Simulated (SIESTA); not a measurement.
## How far to go with the SCF threshold: PtSe2 (P3m1, 3 atoms in the cell)

```
CELL_PARAMETERS angstrom
      1.85940    -3.22058     0.00000
      1.85940     3.22058     0.00000
      0.00000     0.00000     5.06476
ATOMIC_POSITIONS crystal
  Pt 0.00000 0.00000 0.00987
  Se 0.33333 0.66667 0.25500
  Se 0.66667 0.33333 0.74500
```

Method of the run: GGA PBE, numerical atomic orbitals DZP, PseudoDojo PBE standard norm-conserving potentials (rewritten from UPF to PSML) (SIESTA).

Base settings: XC.functional = GGA; XC.authors = PBE; potentials = PseudoDojo PBE standard; PAO.BasisSize = DZP; PAO.EnergyShift = 0.01 Ry; MeshCutoff = 300 Ry; kgrid.MonkhorstPack = 4 4 2; OccupationFunction = FD; ElectronicTemperature = 116.05 K; MaxSCFIterations = 150.

In this ladder: SCF.DM.Tolerance = default; SCF.DM.Converge = false; SCF.H.Converge = false; SCF.FreeE.Converge = true.

The mesh stays at the base's, so the ladder's end is converged at best in this setting alone.

Only quantities that move along the ladder and can be compared are tabulated.

The starting cell has typed, rounded lattice constants, without a prior relaxation at this level. Its lattice was rescaled by up to half a per cent. One atom was moved a little off its site on purpose. Spin polarisation is off. Values carry the incompleteness of an atom-centred basis. In the base run, with a pressure of about 11 GPa the cell is away from its equilibrium volume at this level. In the base run, forces exceed 1 eV/Å. Without a gap this mesh is coarse (it stands for a supercell whose shortest vector is 10 Å).

Steps (SCF.FreeE.Tolerance): 1.0E-01 eV; 1.0E-02 eV; 1.0E-03 eV; 1.0E-04 eV; 1.0E-05 eV; 1.0E-06 eV; 1.0E-07 eV; 1.0E-08 eV; 1.0E-10 eV; 1.0E-12 eV.

What is the coarsest SCF.FreeE.Tolerance that holds the free energy within 2 meV/atom of the last step, with all finer ones?

1.0E-02 eV; the step before is off by 66 meV/atom.

What is the coarsest SCF.FreeE.Tolerance that holds the forces within 0.005 eV/Å of the last step, with all finer ones?

1.0E-05 eV; the step before is off by 0.011 eV/Å.

What is the coarsest SCF.FreeE.Tolerance that holds the pressure within 0.2 GPa of the last step, with all finer ones?

1.0E-02 eV; the step before is off by 0.95 GPa.

| SCF.FreeE.Tolerance | free energy less the last step's (meV/atom) | pressure (GPa) | largest difference of a force vector from the last step's (eV/Å) |
|---|---|---|---|
| 1.0E-01 eV | 66.45 | 9.68 | 0.495 |
| 1.0E-02 eV | 0.10 | 10.62 | 0.035 |
| 1.0E-03 eV | 0.03 | 10.62 | 0.008 |
| 1.0E-04 eV | 0.01 | 10.65 | 0.011 |
| 1.0E-05 eV | 0.00 | 10.63 | 0.000 |
| 1.0E-06 eV | 0.00 | 10.64 | 0.000 |
| 1.0E-07 eV | 0.00 | 10.64 | 0.000 |
| 1.0E-08 eV | 0.00 | 10.64 | 0.000 |
| 1.0E-10 eV | 0.00 | 10.64 | 0.000 |
| 1.0E-12 eV | 0.00 | 10.64 | 0.000 |
